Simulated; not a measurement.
A 96-atom cell of N on the Ta site in TaN (P-6m2), charge 0, off equilibrium (a step of a relaxation). Calculation: PBE, PAW (plane waves to 420 eV). 4×4×3 shifted k-points, no spin polarisation. The relaxation began from host sites. No random moves were made, so the site's symmetry is held.

```
96
Lattice="8.850 0.000 0.000 0.000 10.219 0.000 0.000 0.000 11.591" Properties=species:S:1:pos:R:3 pbc="T T T"
N      0.000    -0.001     1.449
Ta     1.472     2.457     1.449
N      0.000     3.381     0.021
N      1.611     0.927    -0.110
Ta     0.000     0.000     4.188
Ta     1.493     2.575     4.357
N      0.000     3.381     2.877
N      1.611     0.927     3.008
Ta     0.000     0.001     7.244
Ta     1.477     2.538     7.244
N      0.000     3.405     5.803
N      1.447     0.837     5.764
Ta     0.000     0.000    10.301
Ta     1.493     2.575    10.132
N      0.000     3.405     8.686
N      1.447     0.837     8.725
Ta     0.000     5.107     1.449
Ta     1.394     7.716     1.449
N      0.000     8.361    -0.111
N      1.475     5.974     0.018
Ta     0.000     5.106     4.337
Ta     1.484     7.639     4.359
N      0.000     8.361     3.009
N      1.475     5.974     2.880
Ta     0.000     5.104     7.244
Ta     1.460     7.671     7.244
N      0.000     8.548     5.766
N      1.475     5.951     5.801
Ta     0.000     5.106    10.152
Ta     1.484     7.639    10.129
N      0.000     8.548     8.723
N      1.475     5.951     8.688
Ta     2.873     0.043     1.449
Ta     4.425     2.548     1.449
N      2.939     3.400     0.020
N      4.425     0.838     0.029
Ta     2.980     0.007     4.358
Ta     4.425     2.551     4.337
N      2.939     3.400     2.877
N      4.425     0.838     2.869
Ta     2.930     0.008     7.244
Ta     4.425     2.563     7.244
N      2.956     3.412     5.799
N      4.425     0.860     5.814
Ta     2.980     0.007    10.131
Ta     4.425     2.551    10.152
N      2.956     3.412     8.689
N      4.425     0.860     8.675
Ta     2.948     5.112     1.449
Ta     4.425     7.676     1.449
N      2.928     8.529     0.018
N      4.425     5.966     0.005
Ta     2.948     5.107     4.337
Ta     4.425     7.674     4.337
N      2.928     8.529     2.879
N      4.425     5.966     2.893
Ta     2.957     5.112     7.244
Ta     4.425     7.661     7.244
N      2.952     8.515     5.804
N      4.425     5.965     5.786
Ta     2.948     5.107    10.152
Ta     4.425     7.674    10.152
N      2.952     8.515     8.685
N      4.425     5.965     8.703
Ta     5.977     0.043     1.449
Ta     7.378     2.457     1.449
N      5.911     3.400     0.020
N      7.239     0.927    -0.110
Ta     5.870     0.007     4.358
Ta     7.358     2.575     4.357
N      5.911     3.400     2.877
N      7.239     0.927     3.008
Ta     5.920     0.008     7.244
Ta     7.373     2.538     7.244
N      5.894     3.412     5.799
N      7.403     0.837     5.764
Ta     5.870     0.007    10.131
Ta     7.358     2.575    10.132
N      5.894     3.412     8.689
N      7.403     0.837     8.725
Ta     5.902     5.112     1.449
Ta     7.456     7.716     1.449
N      5.922     8.529     0.018
N      7.375     5.974     0.018
Ta     5.902     5.107     4.337
Ta     7.366     7.639     4.359
N      5.922     8.529     2.879
N      7.375     5.974     2.880
Ta     5.893     5.112     7.244
Ta     7.390     7.671     7.244
N      5.898     8.515     5.804
N      7.375     5.951     5.801
Ta     5.902     5.107    10.152
Ta     7.366     7.639    10.129
N      5.898     8.515     8.685
N      7.375     5.951     8.688
```

Question: Which atoms (counted from 1) feel the largest forces, and how much energy is released by the end of this relaxation?

Answer: 
```csv
atom,Fx,Fy,Fz,size (eV/Å)
Ta33,0.61,-0.68,0.00,0.91
Ta65,-0.61,-0.68,0.00,0.91
Ta82,-0.89,-0.12,0.00,0.90
Ta18,0.89,-0.12,0.00,0.90
Ta2,-0.31,0.82,0.00,0.88
Ta66,0.31,0.82,0.00,0.88
```
Relaxation lowers the energy by 0.88 eV.
